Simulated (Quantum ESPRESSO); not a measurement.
Output of a Quantum ESPRESSO run (abridged):

```
     G-vector sticks info
     --------------------
     sticks:   dense  smooth     PW     G-vecs:    dense   smooth      PW
     Sum        2947    2947    831                98287    98287   14645

     bravais-lattice index     =            7
     lattice parameter (alat)  =       9.3291  a.u.
     unit-cell volume          =     926.7907 (a.u.)^3
     number of atoms/cell      =            5
     number of atomic types    =            3
     number of electrons       =        70.00
     number of Kohn-Sham states=           42
     kinetic-energy cutoff     =      85.0000  Ry
     charge density cutoff     =     340.0000  Ry
     scf convergence threshold =      1.0E-11
     mixing beta               =       0.3000
     number of iterations used =            8  plain     mixing
     Exchange-correlation= SLA  PW   NOGX NOGC
                           (   1   4   0   0   0   0   0)

     crystal axes: (cart. coord. in units of alat)
               a(1) = (   0.500000  -0.500000   1.141463 )
               a(2) = (   0.500000   0.500000   1.141463 )
               a(3) = (  -0.500000  -0.500000   1.141463 )

     reciprocal axes: (cart. coord. in units 2 pi/alat)
               b(1) = (  1.000000 -1.000000  0.000000 )
               b(2) = (  0.000000  1.000000  0.438035 )
               b(3) = ( -1.000000  0.000000  0.438035 )

     ./Ba.upf
     Pseudo is Norm-conserving + core correction, Zval = 10.0
     Using radial grid of 1916 points,  8 beta functions with:

     ./Sn.upf
     Pseudo is Norm-conserving + core correction, Zval = 14.0
     Using radial grid of 1608 points,  6 beta functions with:

     ./Pd.upf
     Pseudo is Norm-conserving + core correction, Zval = 18.0
     Using radial grid of 1222 points,  6 beta functions with:

     atomic species   valence    mass     pseudopotential
     Ba               10.00   137.32700     Ba( 1.00)
     Sn               14.00   118.71000     Sn( 1.00)
     Pd               18.00   106.42000     Pd( 1.00)

      8 Sym. Ops. (no inversion) found

   Cartesian axes

     site n.     atom                  positions (alat units)
         1        Ba     tau(   1) = (   0.0000000   0.0000000   2.2829022  )
         2        Sn     tau(   2) = (   0.0000000   0.5000000   0.5696811  )
         3        Sn     tau(   3) = (  -0.5000000   0.0000000   0.5696811  )
         4        Sn     tau(   4) = (   0.0000000   0.0000000   0.9418435  )
         5        Pd     tau(   5) = (   0.0000000   0.0000000   1.4847688  )

     number of k points=    18  Fermi-Dirac smearing, width (Ry)=  0.0037
                       cart. coord. in units 2pi/alat
        k(    1) = (   0.0000000   0.0000000   0.0000000), wk =   0.0160000
        k(    2) = (  -0.2000000   0.0000000   0.0876069), wk =   0.1280000
        k(    3) = (  -0.4000000   0.0000000   0.1752138), wk =   0.1280000
   [... 15 lines left out ...]

     Dense  grid:    98287 G-vectors     FFT dimensions: (  75,  75,  75)

     Initial potential from superposition of free atoms

     starting charge      69.9820, renormalised to      70.0000

     Self-consistent Calculation

     iteration #  1     ecut=    85.00 Ry     beta= 0.30
     Davidson diagonalization with overlap
     ethr =  1.00E-02,  avg # of iterations =  6.1

     total energy              =    -796.90342657 Ry
     estimated scf accuracy    <       2.41333051 Ry

     iteration #  2     ecut=    85.00 Ry     beta= 0.30
     Davidson diagonalization with overlap
     ethr =  3.45E-03,  avg # of iterations =  2.4

     total energy              =    -797.73435927 Ry
     estimated scf accuracy    <       1.47732216 Ry

     iteration #  3     ecut=    85.00 Ry     beta= 0.30
     Davidson diagonalization with overlap
     ethr =  2.11E-03,  avg # of iterations =  2.0

     total energy              =    -797.75631115 Ry
     estimated scf accuracy    <       0.19380550 Ry

   [... 11 blocks of this kind left out ...]

     iteration # 15     ecut=    85.00 Ry     beta= 0.30
     Davidson diagonalization with overlap
     ethr =  1.11E-13,  avg # of iterations =  3.5

     total energy              =    -797.80654684 Ry
     estimated scf accuracy    <          2.0E-11 Ry

     iteration # 16     ecut=    85.00 Ry     beta= 0.30
     Davidson diagonalization with overlap
     ethr =  1.00E-13,  avg # of iterations =  1.6

     End of self-consistent calculation

          k = 0.0000 0.0000 0.0000 ( 12315 PWs)   bands (ev):

   -73.2559 -39.0836 -39.0836 -39.0561 -16.7970 -10.0767 -10.0730 -10.0730
   -10.0639 -10.0230  -9.9819  -9.9458  -9.9394  -9.9274  -9.9274  -9.8959
    -9.8798  -9.8566  -9.8460  -9.8460  -2.0521  -1.9360  -1.9360   1.1364
     5.0968   5.2143   7.2738   7.2738   8.2452   8.2535   8.5000   8.7459
     9.4971   9.4971  11.5062  11.6922  11.6922  12.6300  14.4222  14.9356
    15.0566  15.0566

          k =-0.2000 0.0000 0.0876 ( 12296 PWs)   bands (ev):

   -73.2559 -39.0837 -39.0836 -39.0561 -16.7953 -10.0816 -10.0757 -10.0586
   -10.0440 -10.0250  -9.9764  -9.9563  -9.9400  -9.9268  -9.9191  -9.9001
    -9.8973  -9.8652  -9.8479  -9.8430  -2.0589  -2.0056  -1.9290   1.4601
     4.5869   5.1747   7.2385   7.3613   8.0773   8.1773   8.6238   8.9782
     9.6447   9.9814  10.4479  11.2404  12.4687  12.9576  14.0164  14.2705
    15.3054  15.3390

   [... 16 blocks of this kind left out ...]

     the Fermi energy is    11.1925 ev

!    total energy              =    -797.80654684 Ry
     estimated scf accuracy    <          7.1E-13 Ry
     smearing contrib. (-TS)   =      -0.00169002 Ry
     internal energy E=F+TS    =    -797.80485682 Ry

     The total energy is F=E-TS. E is the sum of the following terms:
     one-electron contribution =    -352.27696215 Ry
     hartree contribution      =     216.47079514 Ry
     xc contribution           =    -184.49817210 Ry
     ewald contribution        =    -477.50051772 Ry

     convergence has been achieved in  16 iterations

     Forces acting on atoms (cartesian axes, Ry/au):

     atom    1 type  1   force =     0.00000000    0.00000000   -0.00155452
     atom    2 type  2   force =     0.00000000   -0.00000000   -0.00139277
     atom    3 type  2   force =    -0.00000000    0.00000000   -0.00139277
     atom    4 type  2   force =     0.00000000    0.00000000    0.00264157
     atom    5 type  3   force =     0.00000000    0.00000000    0.00169849

     Total force =     0.004020     Total SCF correction =     0.000002

          total   stress  (Ry/bohr**3)                   (kbar)     P=      -39.05
  -0.00026772   0.00000000   0.00000000          -39.38        0.00        0.00
   0.00000000  -0.00026772   0.00000000            0.00      -39.38        0.00
   0.00000000  -0.00000000  -0.00026101            0.00       -0.00      -38.40

   JOB DONE.
```

Problem. Reconstruct the input of this run.

Solution. Other spellings and defaults could give the same log, and not every line can be read from it. The input that was run (DFT, LDA (PW92), plane waves, PseudoDojo standard norm-conserving (LDA) pseudopotentials):

```fortran
&CONTROL
  calculation = 'scf',
  prefix = 'run',
  outdir = './tmp/',
  pseudo_dir = './',
  tprnfor = .true.,
  tstress = .true.,
/
&SYSTEM
  ibrav = 7,
  celldm(1) = 9.3291054457,
  celldm(3) = 2.282925001266,
  nat = 5,
  ntyp = 3,
  ecutwfc = 85,
  occupations = 'smearing',
  smearing = 'fd',
  degauss = 0.0036749,
/
&ELECTRONS
  conv_thr = 1.0e-11,
  mixing_beta = 0.3,
/
ATOMIC_SPECIES
Ba   137.3270  Ba.upf
Sn   118.7100  Sn.upf
Pd   106.4200  Pd.upf
ATOMIC_POSITIONS {angstrom}
Ba    0.0000000000    0.0000000000   11.2701172977
Sn    0.0000000000    2.4683750000    2.8123731942
Sn   -2.4683750000    0.0000000000    2.8123731942
Sn    0.0000000000    0.0000000000    4.6496460888
Pd    0.0000000000    0.0000000000    7.3299321874
K_POINTS {automatic}
5 5 5  0 0 0
```

The starting cell comes from a database of computed structures (which also holds hypothetical and non-ambient phases and stackings), without a prior relaxation at this level. Spin polarisation is off. With a pressure of about -4 GPa the cell is away from its equilibrium volume at this level.
